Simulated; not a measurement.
A 107-atom cell of Al vacancy + Zr on the Al site in fcc Al, charge 0, off equilibrium (a step of a relaxation). All values below come from PBE, PAW (plane waves to 420 eV). 4×4×4 shifted k-points, no spin polarisation. The relaxation began from host sites. No random moves were made, so the site's symmetry is held.

```
107
Lattice="12.126 0.000 0.000 0.000 12.126 0.000 0.000 0.000 12.126" Properties=species:S:1:pos:R:3 pbc="T T T"
Zr     0.000     1.960     1.960
Al     2.052    -0.036     1.981
Al     2.052     1.981    -0.036
Al     0.000    -0.027     4.052
Al     0.000     2.014     6.089
Al     2.013     0.004     6.072
Al     2.041     2.012     4.057
Al     0.000     0.003     8.110
Al     0.000     1.970    10.171
Al     1.986    -0.009    10.144
Al     2.015     2.014     8.102
Al     0.000     4.052    -0.027
Al     0.000     6.089     2.014
Al     2.041     4.057     2.012
Al     2.013     6.072     0.004
Al     0.000     4.051     4.051
Al     0.000     6.068     6.068
Al     2.010     4.032     6.071
Al     2.010     6.071     4.032
Al     0.000     4.026     8.107
Al     0.000     6.069    10.104
Al     2.014     4.030    10.103
Al     2.015     6.061     8.087
Al     0.000     8.110     0.003
Al     0.000    10.171     1.970
Al     2.015     8.102     2.014
Al     1.986    10.144    -0.009
Al     0.000     8.107     4.026
Al     0.000    10.104     6.069
Al     2.015     8.087     6.061
Al     2.014    10.103     4.030
Al     0.000     8.100     8.100
Al     0.000    10.155    10.155
Al     2.014     8.091    10.110
Al     2.014    10.110     8.091
Al     4.055    -0.003    -0.003
Al     4.064     2.016     2.016
Al     6.063    -0.002     2.017
Al     6.063     2.017    -0.002
Al     4.043     0.004     4.027
Al     4.042     2.017     6.070
Al     6.063    -0.001     6.064
Al     6.063     2.017     4.041
Al     4.025    -0.001     8.097
Al     4.045     2.014    10.103
Al     6.063    -0.001    10.105
Al     6.063     2.015     8.085
Al     4.043     4.027     0.004
Al     4.042     6.070     2.017
Al     6.063     4.041     2.017
Al     6.063     6.064    -0.001
Al     4.044     4.037     4.037
Al     4.030     6.056     6.056
Al     6.063     4.040     6.061
Al     6.063     6.061     4.040
Al     4.040     4.040     8.085
Al     4.029     6.057    10.116
Al     6.063     4.038    10.107
Al     6.063     6.052     8.090
Al     4.025     8.097    -0.001
Al     4.045    10.103     2.014
Al     6.063     8.085     2.015
Al     6.063    10.105    -0.001
Al     4.040     8.085     4.040
Al     4.029    10.116     6.057
Al     6.063     8.090     6.052
Al     6.063    10.107     4.038
Al     4.026     8.085     8.085
Al     4.037    10.109    10.109
Al     6.063     8.086    10.122
Al     6.063    10.122     8.086
Al     8.071    -0.003    -0.003
Al     8.062     2.016     2.016
Al    10.074    -0.036     1.981
Al    10.074     1.981    -0.036
Al     8.083     0.004     4.027
Al     8.084     2.017     6.070
Al    10.113     0.004     6.072
Al    10.085     2.012     4.057
Al     8.101    -0.001     8.097
Al     8.081     2.014    10.103
Al    10.140    -0.009    10.144
Al    10.111     2.014     8.102
Al     8.083     4.027     0.004
Al     8.084     6.070     2.017
Al    10.085     4.057     2.012
Al    10.113     6.072     0.004
Al     8.082     4.037     4.037
Al     8.095     6.056     6.056
Al    10.116     4.032     6.071
Al    10.116     6.071     4.032
Al     8.086     4.040     8.085
Al     8.097     6.057    10.116
Al    10.112     4.030    10.103
Al    10.111     6.061     8.087
Al     8.101     8.097    -0.001
Al     8.081    10.103     2.014
Al    10.111     8.102     2.014
Al    10.140    10.144    -0.009
Al     8.086     8.085     4.040
Al     8.097    10.116     6.057
Al    10.111     8.087     6.061
Al    10.112    10.103     4.030
Al     8.100     8.085     8.085
Al     8.089    10.109    10.109
Al    10.112     8.091    10.110
Al    10.112    10.110     8.091
```

Task: Which atoms (counted from 1) feel the largest forces, and how much energy is released by the end of this relaxation?

Result: 
```csv
atom,Fx,Fy,Fz,size (eV/Å)
Zr1,0.00,0.17,0.17,0.23
Al16,0.00,-0.11,-0.11,0.16
Al14,-0.10,-0.08,0.00,0.13
Al7,-0.10,0.00,-0.08,0.13
Al86,0.10,-0.08,0.00,0.13
Al79,0.10,0.00,-0.08,0.13
```
Relaxation lowers the energy by 0.028 eV.
